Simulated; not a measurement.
The structure below was relaxed with PBE-D3(BJ), without spin-orbit coupling.

```
CELL_PARAMETERS angstrom
      3.61666     0.00000     0.00000
     -1.80833     3.13212     0.00000
      0.00000     0.00000    13.77923
ATOMIC_POSITIONS crystal
  Re 0.33333 0.66667 0.16361
  Re 0.66667 0.33333 0.66361
  Re 0.66667 0.33333 0.83639
  Re 0.33333 0.66667 0.33639
  S  0.33333 0.66667 0.60173
  S  0.66667 0.33333 0.10173
  S  0.66667 0.33333 0.39827
  S  0.33333 0.66667 0.89827
```

Question: Find the space group and the Wyckoff positions.

Answer: Space group P6₃/mmc (No. 194); a = 3.617 Å, b = 3.617 Å, c = 13.779 Å, α = 90.00°, β = 90.00°, γ = 120.00°

| atom | site | symmetry | x | y | z |
|---|---|---|---|---|---|
| Re | 4f | 3m. | 0.3333 | 0.6667 | 0.1636 |
| S | 4f | 3m. | 0.6667 | 0.3333 | 0.1017 |

Question: Describe the coordination.

Answer: The crystal has 8 atoms in its conventional cell. Lattice parameters: a = 3.617 Å, b = 3.617 Å, c = 13.779 Å, α = 90.00°, β = 90.00°, γ = 120.00°. Re is coordinated by 3 S at 2.255 Å (trigonal pyramidal) and bonded to 1 Re at 2.381 Å, which makes Re–Re pairs and completes a distorted tetrahedron. S sees 3 Re at 2.255 Å (trigonal pyramidal). (Neighbours: up to the widest gap in distance over summed covalent radii, below 1.35, at either atom; other cation-cation and far metal-metal contacts left out.)

Spin-orbit coupling, missing from the scalar runs, can matter with Re. Stability against distortions was not tested. The final runs are not spin-polarised. The cell was made from GaS by this change: Ga → Re; the result is a hypothetical phase, not in the database extracts checked.
